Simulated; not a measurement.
## PbTe: energy against strain

PbTe (rock salt, Fm-3m, 35.440 Å³/atom at rest) under an equal strain ε in the (111) plane with the normal axis free, as in a coherent film. PBE in a plane-wave DFT program (PAW, default set), 420 eV, 9×9×9 Γ-centred mesh, Fermi-Dirac smearing 0.05 eV; ions are relaxed within the symmetry of each cell.

Here s stands for strain and y for E less E0.

```
strain (%)  E less E0 (meV/atom)
----------  --------------------
-1.25                       2.00
-0.83                       0.87
-0.42                       0.22
0.00                        0.00
0.42                        0.22
0.83                        0.86
1.25                        1.94
2.50                           ?
```

Fit y of the 7 rows that show it with a parabola. Least squares gives y = -0.002 - 0.0172·s + 1.2618·s². Residuals (row less fit): 0.009, -0.012, -0.008, 0.002, 0.007, 0.007, -0.008; standard error 0.010 (degrees of freedom: 4). Twice the quadratic coefficient over the volume, 2 × 1.2618 meV × 10⁴ × 0.1602 / 35.440 Å³, is twice the biaxial elastic modulus of this plane = 114 ± 0.6 GPa.

Q: Estimate the missing y (s = 2.50); what did the run itself give?

A: y = -0.002 - 0.0172 × 2.50 + 1.2618 × 2.50² = 7.841 meV/atom. The calculation gives 7.56 meV/atom, 0.281 meV/atom below the prediction (3.7 % of the range of y in the table). The row lies outside the fitted rows, so this is an extrapolation. From the scatter of the fitted rows alone, a prediction at this place has a standard error of 0.040 meV/atom, so the miss is 7.0 times that.

One order more, fitted to all 13 runs of the series, follows each within 0.01, so the miss is the next term of a smooth law. Rows are the converged runs of the series near zero and its far end; series whose fitted rows scatter by over a few per cent of the range, as at a crossing or softening among them, aren't shown in this form. Most that stay on the fit to the last digits aren't either.
